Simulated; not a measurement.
BP under load (space group R3m), r2SCAN with spin-orbit coupling, rigid bands. Condition of this run: biaxial stress in (111) of 12 GPa (compression positive) (the target of the relaxation). Band gap 1.15 eV, N_c = 6.09e19 cm⁻³ and N_v = 1.26e19 cm⁻³ at 300 K, direction-averaged conductivity masses of 0.342 mₑ (electrons) and 0.355 mₑ (holes). Take k_BT = 0.02585 eV.

### Question
Find the intrinsic carrier density and the intrinsic Fermi level.

### Answer
n_i = √(N_c N_v) exp(−E_g/2k_BT) = 2.77e19 × exp(−22.24) = 6.1e9 cm⁻³. The level lies (k_BT/2) ln(N_v/N_c) = -20 meV from mid-gap (positive towards the conduction band). Each 0.1 eV added to the gap lowers n_i by a factor of 6.9.

### Question
A film of it is 3 nm thick. Estimate the confinement energies in an infinite well.

### Answer
ħ²π²/(2m t²) = 0.376 eV·nm²/(m/mₑ × t²) gives 122 meV for electrons and 118 meV for holes, so the gap would widen to about 1.39 eV. Finite barriers and nonparabolic bands lower this, and with several valleys or bands the heaviest mass along the normal sets the lowest level, not this average.

### Question
What thermal injection velocity √(2k_BT/πm) limits a ballistic channel?

### Answer
9.20e6 cm/s for electrons and 9.03e6 cm/s for holes, a ratio of √(m_h/m_e) = 1.02, for dilute carriers and the direction-averaged masses. Under this load electrons conduct more easily along [111] than across it and holes the reverse, so a real channel's velocities depend on its direction.

Rigid bands with the computed gap; masses take one relaxation time for all states. Geometry: cell and atoms relaxed with PBEsol.
